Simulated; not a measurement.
DFT, PBE, plane waves, the program's default PAW files: Mg(SbO3)2 (from the phase in space group 136, mp-3653) (O12Mg2Sb4), 18 atoms. Basis and mesh were picked for this test and aren't claimed converged.

```
Quantity                                                 Result
------------------------------  -------------------------------
cell                            4.66, 4.66, 9.26 Å; 90, 90, 90°
task                                               single point
k mesh                                                    4×4×2
hamiltonian.xc                                              pbe
kind of files                                               paw
scf.occupations.method                              fermi_dirac
scf.occupations.width                                   0.05 eV
output.forces                                              true
binding of workers (--pin)                                  off
k-point pools (--kpoint-pools)                                1
memory maximum (--max-ram)                                 8GiB
accuracy                                       medium (default)
basis.precision                                  auto (default)
basis.xc_grid                                       2 (default)
scf.eigensolver.kind                             auto (default)
scf.mixing.algorithm                             auto (default)
scf.mixing.preconditioner                        auto (default)
scf.convergence.dr2_threshold             2.01375e-07 (default)
scf.lower_state_search                          light (default)
k-points after symmetry                                      12
bands at the start                                           94
electrons                                                   152
plane waves at Γ                                           3903
cutoff (eV)                                                 420
FFT grid                                               32×32×64
symmetry operations                                          16
```

One run each. The counts of a restarted run leave out the earlier run.

All on 4 threads. Base settings, kept where nothing else is said: earlier_run = none (default) (scf.initial_density.chi_scale, scf.initial_density.normalization, checkpoint.read, checkpoint.density_extrapolation, kpoints.initial_grid not set). The settings tried:
- checkpoint.read = first.ck, earlier_run = first_atom_moved_ang=0 orbitals_saved=true scf.convergence.dr2_threshold=0.001
- checkpoint.read = first.ck, earlier_run = first_atom_moved_ang=0 orbitals_saved=false hamiltonian.xc=lda
- the base settings
- kpoints.initial_grid = auto
- checkpoint.read = first.ck, earlier_run = first_atom_moved_ang=0.1 orbitals_saved=false, checkpoint.density_extrapolation = none
- checkpoint.read = first.ck, earlier_run = first_atom_moved_ang=0.1 orbitals_saved=false, checkpoint.density_extrapolation = follow_atoms
- checkpoint.read = first.ck, earlier_run = first_atom_moved_ang=0.03 orbitals_saved=true, checkpoint.density_extrapolation = none
- checkpoint.read = first.ck, earlier_run = first_atom_moved_ang=0 orbitals_saved=false scf.convergence.dr2_threshold=0.001
- checkpoint.read = first.ck, earlier_run = first_atom_moved_ang=0 orbitals_saved=false kpoints.mp_grid.grid=2×2×1
- scf.initial_density.chi_scale = 0, scf.initial_density.normalization = cell
- checkpoint.read = first.ck, earlier_run = first_atom_moved_ang=0.1 orbitals_saved=false
- checkpoint.read = first.ck, earlier_run = first_atom_moved_ang=0.3 orbitals_saved=false
- checkpoint.read = first.ck, earlier_run = first_atom_moved_ang=0.03 orbitals_saved=false
- scf.initial_density.chi_scale = 0.1

### Question
Name the extremes by SCF iterations: fewest, most, and any that don't converge.

### Answer
Fewest SCF iterations, with those close behind: checkpoint.read = first.ck, earlier_run = first_atom_moved_ang=0 orbitals_saved=false scf.convergence.dr2_threshold=0.001 (3); checkpoint.read = first.ck, earlier_run = first_atom_moved_ang=0 orbitals_saved=true scf.convergence.dr2_threshold=0.001 (3); checkpoint.read = first.ck, earlier_run = first_atom_moved_ang=0.03 orbitals_saved=false (5); checkpoint.read = first.ck, earlier_run = first_atom_moved_ang=0 orbitals_saved=false kpoints.mp_grid.grid=2×2×1 (6). Most among those that reach the base run's result: kpoints.initial_grid = auto (13). All converged. In the base run the program took: scf.mixing.algorithm MSR1, scf.eigensolver.kind band_cg, --slots 4.

```json
[
 {"setting": "checkpoint.read = first.ck, earlier_run = first_atom_moved_ang=0 orbitals_saved=false scf.convergence.dr2_threshold=0.001", "SCF iterations": "3", "applications of H to a band": "13572", "end": "converged"},
 {"setting": "checkpoint.read = first.ck, earlier_run = first_atom_moved_ang=0 orbitals_saved=true scf.convergence.dr2_threshold=0.001", "SCF iterations": "3", "applications of H to a band": "9004", "end": "converged"},
 {"setting": "checkpoint.read = first.ck, earlier_run = first_atom_moved_ang=0.03 orbitals_saved=false", "SCF iterations": "5", "applications of H to a band": "16429", "end": "converged"},
 {"setting": "checkpoint.read = first.ck, earlier_run = first_atom_moved_ang=0 orbitals_saved=false kpoints.mp_grid.grid=2×2×1", "SCF iterations": "6", "applications of H to a band": "18224", "end": "converged"},
 {"setting": "the base settings", "SCF iterations": "7", "applications of H to a band": "18333", "end": "converged"},
 {"setting": "checkpoint.read = first.ck, earlier_run = first_atom_moved_ang=0.1 orbitals_saved=false", "SCF iterations": "7", "applications of H to a band": "21554", "end": "converged"},
 {"setting": "checkpoint.read = first.ck, earlier_run = first_atom_moved_ang=0.3 orbitals_saved=false", "SCF iterations": "7", "applications of H to a band": "18902", "end": "converged"},
 {"setting": "checkpoint.read = first.ck, earlier_run = first_atom_moved_ang=0.03 orbitals_saved=true, checkpoint.density_extrapolation = none", "SCF iterations": "7", "applications of H to a band": "17670", "end": "converged"},
 {"setting": "checkpoint.read = first.ck, earlier_run = first_atom_moved_ang=0.1 orbitals_saved=false, checkpoint.density_extrapolation = follow_atoms", "SCF iterations": "7", "applications of H to a band": "21554", "end": "converged"},
 {"setting": "scf.initial_density.chi_scale = 0.1", "SCF iterations": "8", "applications of H to a band": "19648", "end": "converged"},
 {"setting": "scf.initial_density.chi_scale = 0, scf.initial_density.normalization = cell", "SCF iterations": "8", "applications of H to a band": "19592", "end": "converged"},
 {"setting": "checkpoint.read = first.ck, earlier_run = first_atom_moved_ang=0.1 orbitals_saved=false, checkpoint.density_extrapolation = none", "SCF iterations": "8", "applications of H to a band": "20813", "end": "converged"},
 {"setting": "checkpoint.read = first.ck, earlier_run = first_atom_moved_ang=0 orbitals_saved=false hamiltonian.xc=lda", "SCF iterations": "8", "applications of H to a band": "20101", "end": "converged"},
 {"setting": "kpoints.initial_grid = auto", "SCF iterations": "13", "applications of H to a band": "22321", "end": "converged"}
]
```

Keys are those of the program.
